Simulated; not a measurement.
## By hand: formation energy of ZnO (wurtzite, P6₃mc) from the elements

Subject: the formation energy of ZnO (wurtzite, P6₃mc) from the elements. Reaction: Zn (hcp) + 1/2 O2 (gas) → ZnO (wurtzite). A negative value means that the right-hand side lies lower. The value is per atom of the solid.

ZnO (wurtzite, P6₃mc), 4 atoms in the cell. Conventional cell: a = b = 3.2799 Å, c = 5.2942 Å, α = β = 90.00°, γ = 120.00°.

Setting: static, neutral cells (PAW) whose structures rest at the PBE level. The program runs with its PAW set soft_1. Other levels take these structures, unless marked own geometry. A dispersion term (D3(BJ), or D4 for r2SCAN) was computed beside these levels and is taken off wherever the name lacks it. Space groups of crystals are read within 0.01 Å.

Total energies of the cells in eV, at zero smearing width. They compare only within one column; the weights balance every element.

```csv
cell,atoms,weight,r2SCAN (own geometry)
Zn (hcp),2,−1,-6651.35850
ZnO (wurtzite),4,+1,-7789.86489
O2 (gas),2,−1,-1131.97928
```

r2SCAN (own geometry): − (-6651.35850) + (-7789.86489) − (-1131.97928) = -6.527 eV; dividing by 4 atoms gives -1.63 eV/atom.

What follows from the r2SCAN (own geometry) value: A formula unit of ZnO has 2 atoms, so it forms with -1.6318 × 2 = -3.264 eV, or -314.9 kJ/mol at 96.485 kJ/mol per eV.
